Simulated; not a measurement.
# PBE against r2SCAN: CdO, 3 layers

Take CdO in the rock salt structure (space group Fm-3m, No. 225; a = 4.768 Å) as the base. Axes: x, y, z lie along the cube axes.

(Cell as relaxed with PBE.)

Levels (PAW, earlier PAW set): PBE (420 eV, no spin-orbit coupling); r2SCAN (500 eV, scalar-relativistic without spin-orbit coupling).

Each level relaxes its own structure.

```tsv
base	PBE	r2SCAN
volume per atom	13.55 Å³	13.05 Å³
lattice parameter a	4.768 Å	4.708 Å
```

It is then changed as follows: a free-standing slab of 3 layers (6 atoms, 2 a layer) is cut normal to the z axis, with 15 Å of vacuum and the in-plane cell held at bulk.

| quantity | PBE | r2SCAN |
|---|---|---|
| excess energy per area of both faces (slab less bulk energy over the cell's area: twice a surface energy) (uncertain by up to 0.09 J/m²) | 1.1 J/m² | 1.5 J/m² |
| shortest interatomic distance | 2.365 Å | 2.337 Å |

PBE's excess energy per area of both faces lies 0.4 J/m² below r2SCAN's; PBE's shortest interatomic distance lies 0.028 Å above r2SCAN's (1.2 %). Neither level is exact; r2SCAN is the comparison here, not a measurement.

The excess energy carries the mismatch between the slab's and the bulk's meshes. Stability against distortions was not tested. All final runs are without spin polarisation.
